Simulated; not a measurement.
**Si on the (100) surface of germanium (2x1 monohydride; a constructed slab, bottom: dihydride, held), one in a cell of 66 Å², started at the site 'bridge H-H (span 3.6 Å)'**

Computed with PBE (plane waves to 420 eV, PAW).

Slab: 45 atoms, 12.3 Å thick at the start with caps and adatoms under the adsorbate (thin: gaps and levels are the slab's own); k 3x3x1, smearing 0.01 eV, dipole-corrected; 24 atoms held, the rest relaxed; symmetry of the start imposed; spin-polarised, ending with about 0.2 μB a cell, a value that depends on the mesh; orders that need a larger cell were not tried, no spin-orbit, no U, no dispersion correction. The slab shows no gap over 0.04 eV on its mesh. At the end it is bonded to 2 Ge. In PBE this state lies 1.28 eV over the lowest of the starts that converged ('top H', where the adsorbate took H from the surface, giving HSi).

```
Item                                                                                                                     Value
--------------------------------------------------------------------------------------  --------------------------------------
adsorption energy against an atom of bulk silicon                                                                      3.36 eV
work function of the top face                                                                                          4.09 eV
change of the step from the bottom to the top vacuum level, against the clean slab                                    0.016 eV
energy released by relaxation                                                                                          0.12 eV
height of the binding atom over the mean of the host atoms within 0.3 Å of the top one                                 0.705 Å
nearest host atoms of the binding atom                                                  H at 1.89 Å, H at 1.89 Å, Ge at 2.61 Å
largest move of a host atom                                                                                             0.12 Å
cost                                                                                                   roughly 40 core-minutes
```

A negative adsorption energy means that the adsorbate is more stable on the surface than in its reference.
